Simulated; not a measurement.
Take GaN in the wurtzite structure (space group P6_3mc, No. 186; a = 3.218 Å, c = 5.243 Å) as the base. Axes: x lies along a and z along c of the hexagonal cell.

Computed with Kohn–Sham DFT with the PBE functional, run with PAW and 420 eV plane waves, without spin-orbit coupling.

Before the change:

| Quantity | Value |
|---|---|
| Band gap | 1.71 eV |

One thing is altered: tensor shear ε_xy = −3.59 % (engineering shear γ = -0.0718), atoms relaxed at fixed cell.

### Question
How does this affect the energy relative to the base, band gap and stress?

### Answer
The energy grows by 20 meV/atom; the band gap drops by 0.25 eV (1.71 eV → 1.46 eV); the stress (xx, yy, zz, yz, xz, xy; compression positive) is (-0.38, 0.71, -0.17, 0.00, 0.00, 7.54) GPa.

The cells carry an imposed strain or load. Whether these cells are dynamically stable was not tested.
